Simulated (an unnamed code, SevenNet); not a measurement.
For ZrO2 (model structure, started from the tetragonal ZrO2 type, P4₂/nmc, No. 137, 6 atoms in the cell; like a known high-temperature phase), the machine-learned potential SevenNet-l3i5 (trained on PBE and PBE+U data) gives:

* **lattice parameter a**: 3.644 Å
* **lattice parameter c**: 5.306 Å
* **bulk modulus B0**: 149 GPa

Q: What does r²SCAN in the unnamed code (plane waves, PAW) give for the same quantities?

A: 
- lattice constant a: 3.601 Å (falls by 1.2 %)
- lattice parameter c: 5.229 Å (drops by 1.5 %)
- bulk modulus: 181 GPa (goes up by 21 %)

Changes are worked out from the printed values.

Unless a cell is named, each level is at its own relaxed cell (SevenNet-l3i5 11.74, r²SCAN 11.30 Å³/atom).

Caveats: the bulk modulus is −V dP/dV from two relaxed cells at ±2 % in volume (r²SCAN). The unnamed code's density-functional and Hartree–Fock values are scalar-relativistic unless marked +SOC, with PAW data made under PBE.

A model structure was made by putting elements into a prototype or built by hand; here it ended with the formula and space group of a phase in our tables.

The unnamed code is a quantum-chemistry and plane-wave program.
